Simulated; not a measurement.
Surface energy of the (0001) surface of WC-type MoN in its 1x1 cell (cut with top plane Mo, bottom plane N), outermost plane spacing 1.43 Å in the ideal cut, worked from total energies, which count from the potentials' own zero.

The numbers are results of PBE (plane waves to 420 eV, PAW), not measurements.

Model: 6-atom slab, Mo3N3, 7.1 Å thick at the start (thin: gaps and levels are the slab's own), 15x15x1 mesh, Fermi-Dirac 0.1 eV, dipole correction, all atoms relaxed; start symmetry kept, larger cells not searched; no spin, no spin-orbit, no U.

| quantity | value |
|---|---|
| slab, Mo3N3 | -16019.9718 eV |
| bulk cell, MoN, on the slab's in-plane mesh | -5340.6368 eV |
| area of one face | 7.141 Å² |

What surface energy follows, as the mean over the slab's two faces?

the slab holds N = 3 bulk cells, so E(slab) − N·E(bulk) = 1.939 eV. Divided by 2A = 14.28 Å² this is 135.7 meV/Å², and with 1 eV/Å² = 16.02 J/m², γ = 2.17 J/m².
